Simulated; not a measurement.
Base system: MgS in the rock salt structure (space group Fm-3m, No. 225).

```yaml
crystal:
  lattice:
    - [0.00000, 2.60152, 2.60152]
    - [2.60152, 0.00000, 2.60152]
    - [2.60152, 2.60152, 0.00000]
  atoms:
    - { symbol: Mg, position: [0.00000, 0.00000, 0.00000] }
    - { symbol: S, position: [0.50000, 0.50000, 0.50000] }
```

Cartesian axes are those of the cell as printed.

Method: DFT with r2SCAN, PAW potentials and a 500 eV plane-wave cutoff, scalar-relativistic without spin-orbit coupling.

Strains are applied to the cell and any free atomic positions relax; under biaxial strain the out-of-plane vector relaxes too.

One change was made to it. Results:

| quantity | base | after |
|---|---|---|
| shortest interatomic distance | 2.602 Å | 2.576 Å |
| smallest direct gap | 4.64 eV | 4.72 eV |
| hole mass | – | 0.27 mₑ out of plane, 0.94 mₑ in plane (at Γ) |
| electron mass | 0.53 mₑ along k, 0.31 mₑ across (at X) | 0.52 mₑ along k, 0.31 mₑ across (at X) |

What was done to the base?
(A) biaxial strain −3.00 %, plane normal [001], relaxed out of plane
(B) biaxial strain −2.00 %, plane normal [001], relaxed out of plane
(C) biaxial strain −1.00 %, plane normal [001], relaxed out of plane
(D) biaxial strain −0.50 %, plane normal [001], relaxed out of plane

C, biaxial strain −1.00 %, plane normal [001], relaxed out of plane. For comparison, the electron mass in the other runs: biaxial strain −3.00 %, plane normal [001], relaxed out of plane gives 0.50 mₑ along k, 0.31 mₑ across (at X); biaxial strain −0.50 %, plane normal [001], relaxed out of plane gives 0.52 mₑ along k, 0.30 mₑ across (at X); biaxial strain −2.00 %, plane normal [001], relaxed out of plane gives 0.51 mₑ along k, 0.31 mₑ across (at X).

Masses are band curvatures over ±0.01 Å⁻¹ around the edge. Along k means along the line from Γ to the band edge. No phonon test of stability was made.
